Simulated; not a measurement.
A structure of bcc W (1 1 0) on 3C silicon carbide (0 0 1) (film strained to the substrate, faces as cut) off equilibrium:

```xyz
49
Lattice="9.2914 0.0000 -0.0138 0.0000 3.0971 0.0006 -1.8400 0.0045 20.7193" Properties=species:S:1:pos:R:3 pbc="T T T"
C      6.1374     1.5613     2.8604
C      3.0354     1.5607     2.9390
C     -0.0655     1.3219     2.8985
C      4.4768     0.5000     0.6232
C      1.5919    -0.3579     0.7106
C      7.6582    -0.3679     0.6167
C      6.1757     1.4548     7.2617
C      3.0590     1.5177     7.2789
C     -0.0279     1.4427     7.3012
C      4.6177    -0.0222     5.0880
C      1.5006    -0.0853     5.1036
C      7.7031    -0.1101     5.0789
C      6.1154     1.1760    11.6505
C      3.1623     2.0817    11.6289
C     -0.0471     1.1971    11.7172
C      4.6233    -0.0254     9.4099
C      1.5246     0.0077     9.5228
C      7.7166    -0.2171     9.4588
Si     6.1568    -0.0039     3.9770
Si     3.0530     0.0005     4.0290
Si    -0.0448    -0.2066     4.0087
Si     7.6898     1.2439     1.7815
Si     4.5484     1.9159     1.8229
Si     1.4981     1.2486     1.8512
Si     6.1780    -0.0999     8.3435
Si     3.0450    -0.0222     8.3741
Si    -0.0045    -0.1082     8.4008
Si     7.7240     1.4393     6.1764
Si     4.6163     1.5179     6.1838
Si     1.5100     1.4668     6.1958
Si     7.7095     1.3068    10.5294
Si     4.6305     1.5376    10.4947
Si     1.5377     1.5756    10.6437
W      2.8524     0.7147    13.0898
W      7.5424     0.9851    13.2311
W      0.5256     2.5999    13.1434
W      5.1714     2.5573    12.9460
W      0.5260     0.9599    15.4639
W      5.1658     0.9558    15.3020
W      7.4847     2.5156    15.4358
W      2.8418     2.4019    15.3737
W      7.5165     0.9511    17.7177
W      2.8648     0.8520    17.5763
W      5.1893     2.5019    17.5635
W      0.5360     2.4983    17.7213
W      5.2299     1.0134    19.8615
W      0.6344     0.9694    20.0538
W      2.9151     2.2882    19.8406
W      7.5311     2.5404    19.9539
```

The numbers are results of PBE (plane waves to 420 eV, PAW), not measurements. Spin–orbit coupling is left out; the runs are not spin-polarised. Its k-point mesh 3×8×1, Fermi–Dirac width 0.05 eV.

Problem. What forces act on the atoms (eV/Å, in the order given), and what is the pressure?

Solution. 
| atom | Fx | Fy | Fz |
|---|---|---|---|
| C1 | 0.026 | -0.054 | 0.260 |
| C2 | 0.069 | 0.076 | 0.155 |
| C3 | 0.076 | -0.418 | -0.174 |
| C4 | -0.256 | 0.383 | 0.614 |
| C5 | -0.562 | -0.653 | 0.633 |
| C6 | 0.677 | -0.230 | 0.763 |
| C7 | 0.067 | 0.001 | -0.090 |
| C8 | -0.098 | -0.047 | -0.099 |
| C9 | 0.064 | 0.110 | -0.108 |
| C10 | -0.041 | -0.204 | 0.100 |
| C11 | -0.091 | 0.057 | -0.096 |
| C12 | 0.138 | 0.114 | -0.062 |
| C13 | -0.176 | -0.483 | -0.955 |
| C14 | 0.475 | -0.207 | -0.418 |
| C15 | -0.328 | -0.068 | -0.772 |
| C16 | 0.014 | 0.066 | -0.269 |
| C17 | -0.042 | -0.059 | -0.469 |
| C18 | 0.006 | 0.141 | -0.032 |
| Si19 | -0.185 | -0.143 | 0.107 |
| Si20 | 0.112 | -0.204 | 0.034 |
| Si21 | -0.062 | 0.393 | -0.065 |
| Si22 | -0.567 | 0.613 | -0.401 |
| Si23 | 0.173 | -1.038 | -0.118 |
| Si24 | 0.728 | 0.652 | -0.424 |
| Si25 | -0.111 | 0.087 | 0.033 |
| Si26 | 0.152 | -0.206 | -0.010 |
| Si27 | -0.121 | 0.102 | 0.028 |
| Si28 | -0.172 | 0.110 | 0.109 |
| Si29 | 0.007 | -0.068 | 0.049 |
| Si30 | -0.008 | -0.033 | 0.139 |
| Si31 | -0.143 | -0.189 | 0.643 |
| Si32 | 0.236 | -0.048 | 0.299 |
| Si33 | -0.144 | -0.211 | -0.088 |
| W34 | -0.152 | -0.031 | 0.873 |
| W35 | 0.197 | 0.497 | 0.361 |
| W36 | -0.880 | 0.368 | 0.958 |
| W37 | 0.733 | 0.256 | 1.177 |
| W38 | 0.141 | -0.035 | 0.027 |
| W39 | -0.232 | -0.180 | 0.243 |
| W40 | 0.249 | -0.137 | -0.819 |
| W41 | 0.067 | 0.292 | 0.009 |
| W42 | 0.104 | 0.085 | 0.223 |
| W43 | 0.072 | -0.016 | 0.237 |
| W44 | -0.041 | -0.026 | 0.010 |
| W45 | 0.174 | -0.092 | -0.358 |
| W46 | 0.087 | -0.282 | 0.005 |
| W47 | -0.207 | -0.404 | -0.409 |
| W48 | 0.272 | 0.726 | -0.626 |
| W49 | -0.504 | 0.637 | -1.228 |

Pressure: -1.03 GPa.
